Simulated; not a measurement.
System: F vacancy in ZnF2 (P4_2/mnm) (charge state +1). Method: PBE, PAW (plane waves to 420 eV).

Settings: 72 host sites, the relaxed PBE lattice, the Γ point alone, smearing 0.01 eV, spin-restricted, no image-charge correction. Energies are static. The charge state is imposed; whether it is stable for some Fermi level was not computed. Forms of the defect that were not tried may lie lower.

Barriers: single points on a 2×2×2 k-point mesh shifted by half a step at the bands' geometries.

A. one F atom jumps into the vacancy from a nearby F site; the atom moves 3.11 Å along (0.00, 0.00, -0.98) of the unit cell; the moving atom starts with neighbours 2 Zn at 2.05, Zn at 2.08 Å and ends with 2 Zn at 2.05, Zn at 2.08 Å; saddle order first order.
B. one F atom jumps into the vacancy from a nearby F site; the atom moves 2.33 Å along (0.34, 0.34, 0.00) of the unit cell; the moving atom starts with neighbours 2 Zn at 1.99, Zn at 2.22 Å and ends with 2 Zn at 1.99, Zn at 2.22 Å; saddle order first order.
C. one F atom jumps into the vacancy from a nearby F site; the atom moves 2.73 Å along (-0.10, -0.47, -0.47) of the unit cell; the moving atom starts with neighbours F at 2.60; Zn at 2.02, Zn at 2.10, Zn at 2.11 Å and ends with Zn at 2.02, Zn at 2.09, Zn at 2.13 Å; saddle order first order.

Task: Order them by forward barrier (lowest first) at the level PBE, PAW.

Result: B (0.41 eV), C (0.53 eV), A (0.91 eV)
